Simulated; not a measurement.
```xyz
35
Lattice="24.0000 0.0000 0.0000 0.0000 22.0000 0.0000 0.0000 0.0000 2.5212" Properties=species:S:1:pos:R:3 pbc="T T T"
Cu     5.7306     9.1453     1.2606
Cu     5.7306    12.8547     1.2606
Cu     6.8974     7.3261     2.5212
Cu     6.8495    11.0000     2.5212
Cu     6.8974    14.6739     2.5212
Cu     8.2171     5.6066     1.2606
Cu     8.1985     9.1812     1.2606
Cu     8.1985    12.8188     1.2606
Cu     8.2171    16.3934     1.2606
Cu     9.4712     7.3344     2.5212
Cu     9.4568    11.0000     2.5212
Cu     9.4712    14.6656     2.5212
Cu    10.7403     5.5167     1.2606
Cu    10.7335     9.1615     1.2606
Cu    10.7335    12.8385     1.2606
Cu    10.7403    16.4833     1.2606
Cu    12.0000     7.3122     0.0000
Cu    12.0000    11.0000     0.0000
Cu    12.0000    14.6878     0.0000
Cu    13.2597     5.5167     1.2606
Cu    13.2665     9.1615     1.2606
Cu    13.2665    12.8385     1.2606
Cu    13.2597    16.4833     1.2606
Cu    14.5288     7.3344     0.0000
Cu    14.5432    11.0000     0.0000
Cu    14.5288    14.6656     0.0000
Cu    15.7829     5.6066     1.2606
Cu    15.8015     9.1812     1.2606
Cu    15.8015    12.8188     1.2606
Cu    15.7829    16.3934     1.2606
Cu    17.1026     7.3261     0.0000
Cu    17.1505    11.0000     0.0000
Cu    17.1026    14.6739     0.0000
Cu    18.2694     9.1453     1.2606
Cu    18.2694    12.8547     1.2606
```

Calculation: PBE (plane waves to 420 eV, PAW). Mesh 1×1×24. No spin polarisation. One-dimensional cell, images about 11 Å apart. A model structure. It keeps the symmetry and period of its start, so it need not be a minimum against all distortions. Buckling under compression is shut out by symmetry and the short period.

Say what this body is, and give its properties.

Bare Cu wire along [110], 35 atoms a period. An idealised model, cut from the bulk lattice.
largest distance between nuclei across the axis: 13.18 Å
energy over the bulk Cu: +321 meV/atom
PBE gap: none (under 0.01 eV)
work function (PBE): 4.47 eV
axial stiffness dF/dε: 311 nN
